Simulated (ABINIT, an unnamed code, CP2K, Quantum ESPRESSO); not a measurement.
# Mg (P6_3/mmc, 2 atoms in the cell) computed with different codes at matched settings

Zone-centre phonon calculation.

```xyz
2
Lattice="3.2117 0.0000 0.0000 -1.6058 2.7814 0.0000 0.0000 0.0000 5.2055" Properties=species:S:1:pos:R:3 pbc="T T T"
Mg     0.0000     1.8543     1.3014
Mg     1.6058     0.9271     3.9041
```

Shared settings, as the unnamed code writes them: kpoints.mp_grid.grid = 12 12 7; scf.occupations.method = gaussian; scf.occupations.width = 0.1 eV. Potentials and cutoffs stand in the table.

| code | model | highest zone-centre frequency (cm⁻¹) | cutoff |
|---|---|---|---|
| ABINIT | PBE, norm-conserving pseudopotentials (PseudoDojo nc-sr-05 PBE standard) | 256 | 42 Ha |
| unnamed code | PBE, PAW files | 239 | default |
| Quantum ESPRESSO | PBE, SSSP 1.1.2 efficiency (PBE) pseudopotentials | 238 | 35 Ry |

The unnamed code and Quantum ESPRESSO agree closely. ABINIT's frequency was taken without imposing the acoustic sum rule, so its distance from the other two may be a numerical residue and not an effect of the potentials.

The starting cell comes from a database of computed structures (which also holds hypothetical and non-ambient phases and stackings), without a prior relaxation at this level. Its lattice was rescaled by a random factor within 2.5 % of one.

Keys are those of the unnamed code.
